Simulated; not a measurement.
Surface energy of the (11-21) surface of hexagonal (lonsdaleite) Ge in its 1x1 cell, outermost plane spacing 0.24 Å in the ideal cut, worked from total energies, which count from the potentials' own zero.

Level of theory: r2SCAN, at the PBE geometry (plane waves to 500 eV, PAW).

Set-up: 24 atoms, 10.9 Å thick at the start; mesh 4x4x1; 0.025 eV smearing; dipole correction on; single point; on the structure that PBE left under its start's symmetry; no spin (no spin-polarised run to compare, though such a face may carry moments), no spin-orbit, no U. The slab shows no gap over 0.04 eV on its mesh.

| quantity | value |
|---|---|
| slab, Ge24 | -103261.2165 eV |
| bulk cell, Ge4, on the slab's in-plane mesh | -17211.5106 eV |
| area of one face | 49.164 Å² |

Task: What surface energy follows, as the mean over the slab's two faces?

Result: the slab holds N = 6 bulk cells, so E(slab) − N·E(bulk) = 7.847 eV. Divided by 2A = 98.33 Å² this is 79.8 meV/Å², and with 1 eV/Å² = 16.02 J/m², γ = 1.28 J/m².
